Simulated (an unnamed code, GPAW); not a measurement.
An unnamed-code input for a self-consistent single point of TiSi2 (Fddd, 6 atoms in the cell) (DFT, PBE, plane waves, PAW files):

Unnamed-code input:
```yaml
crystal:
  lattice:
    - [0.00000000, 4.20892400, 4.35753600]
    - [2.44255700, 0.00000000, 4.35753600]
    - [2.44255700, 4.20892400, 0.00000000]
  atoms:
    - { symbol: Ti, position: [0.50000000, 0.50000000, 0.50000000] }
    - { symbol: Ti, position: [0.75000000, 0.75000000, 0.75000000] }
    - { symbol: Si, position: [0.83743000, 0.16257000, 0.83743000] }
    - { symbol: Si, position: [0.16257000, 0.83743000, 0.16257000] }
    - { symbol: Si, position: [0.41257000, 0.08743000, 0.41257000] }
    - { symbol: Si, position: [0.08743000, 0.41257000, 0.08743000] }
kpoints:
  mp_grid:
    grid: [7, 7, 7]
hamiltonian:
  xc: pbe
  pseudopotentials:
    paw: { folder: ./paw }
    kind: paw
scf:
  occupations:
    method: gaussian
    width: 0.0147 Ry
output:
  forces: true
  eigenvalues: true
  stress: true
```

### Question
Translate this input to GPAW.

### Answer
One input that does it (others would too):

```python
from ase import Atoms
from ase.units import GPa
from gpaw import GPAW

atoms = Atoms(['Ti', 'Ti', 'Si', 'Si', 'Si', 'Si'],
              cell=[[0.000000, 4.208924, 4.357536],
                    [2.442557, 0.000000, 4.357536],
                    [2.442557, 4.208924, 0.000000]],
              positions=[[2.442557, 4.208924, 4.357536],
                         [3.663835, 6.313386, 6.536304],
                         [2.442557, 7.049358, 4.357536],
                         [2.442557, 1.368490, 4.357536],
                         [1.221278, 3.472952, 2.178768],
                         [1.221278, 0.735972, 2.178768]],
              pbc=True)

calc = GPAW(mode={'name': 'pw', 'ecut': 800},
            xc='PBE',
            kpts=(7, 7, 7),
            occupations={'name': 'methfessel-paxton', 'width': 0.2, 'order': 0},
            nbands=-12,
            convergence={'forces': 0.001},
            symmetry={'symmorphic': False, 'tolerance': 0.0005},
            maxiter=100,
            txt='-')

atoms.calc = calc

energy = atoms.get_potential_energy()
print('Energy (eV):', round(energy, 6))
forces = atoms.get_forces()
print('Forces (eV/Ang):')
print(forces.round(5))
stress = atoms.get_stress()
print('Stress (GPa, Voigt):', (stress / GPa).round(4))
```

Basis, cutoffs, solver keys and any potentials are the target program's own. This input uses DFT PBE, plane waves, GPAW PAW datasets PBE (gpaw-data 1.0.1). The width in Ry is rounded to four decimals. Both were run: pressure -6.65 GPa in the unnamed code and -6.19 in GPAW; largest force 0.016 eV/Å in the unnamed code and 0.017 in GPAW. The unnamed code's pressure is the one without its finite-basis correction.

On the unnamed code: the starting cell comes from a database of computed structures (which also holds hypothetical and non-ambient phases and stackings), without a prior relaxation at this level. Its lattice was rescaled by a random factor within 2.5 % of one. Spin polarisation is off. With a pressure of about -7 GPa the cell is away from its equilibrium volume at this level.

On GPAW: the starting cell comes from a database of computed structures (which also holds hypothetical and non-ambient phases and stackings), without a prior relaxation at this level. Its lattice was rescaled by a random factor within 2.5 % of one. Spin polarisation is off. With a pressure of about -6 GPa the cell is away from its equilibrium volume at this level.
